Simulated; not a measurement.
# A computed series for Cu: response to strain

Start from Cu in the fcc (Cu type) structure (space group Fm-3m, No. 225; relaxed with 0.1 eV smearing).

```
CELL_PARAMETERS angstrom
      0.00000     1.75918     1.75918
      1.75918     0.00000     1.75918
      1.75918     1.75918     0.00000
ATOMIC_POSITIONS crystal
  Cu 0.00000 0.00000 0.00000
```

Cartesian axes are those of the cell as printed.

Strains are applied to the cell and any free atomic positions relax; under biaxial strain the out-of-plane vector relaxes too.

Method: LDA (PAW; 420 eV plane waves; spin-orbit coupling left out).

Candidates:
(a) biaxial strain +0.42 %, plane normal [111], relaxed out of plane
(b) biaxial strain +1.25 %, plane normal [111], relaxed out of plane
(c) biaxial strain −0.83 %, plane normal [111], relaxed out of plane

### Question
Order them by out-of-plane strain, lowest first.

### Answer
(b) biaxial strain +1.25 %, plane normal [111], relaxed out of plane (-0.94 %), (a) biaxial strain +0.42 %, plane normal [111], relaxed out of plane (-0.32 %), (c) biaxial strain −0.83 %, plane normal [111], relaxed out of plane (+0.62 %)

No phonon test of stability was made. All final runs are without spin polarisation.
